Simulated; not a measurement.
The complex Al vacancy + Au on the Al site in fcc Al (the Al site; Al 2.86 Å away) and its isolated parts, neutral cells.

Method: PBE, PAW (plane waves to 420 eV). Details: 108-site cell; 4×4×4 shifted k-points; no spin–orbit coupling; not converged in cell size; the relaxation kept the symmetry of the starting site.

```csv
defect,charge,"E_f, elements as references (eV)"
Al vacancy,0,0.58
Au on the Al site,0,-0.64
Al vacancy + Au on the Al site,0,-0.22
```

Binding energy, the parts less the complex: 0.58 + -0.64 − (-0.22) = 0.16 eV. It is positive, so the vacancy and Au bind weakly in this cell; how far the value shifts in larger cells wasn't tested.
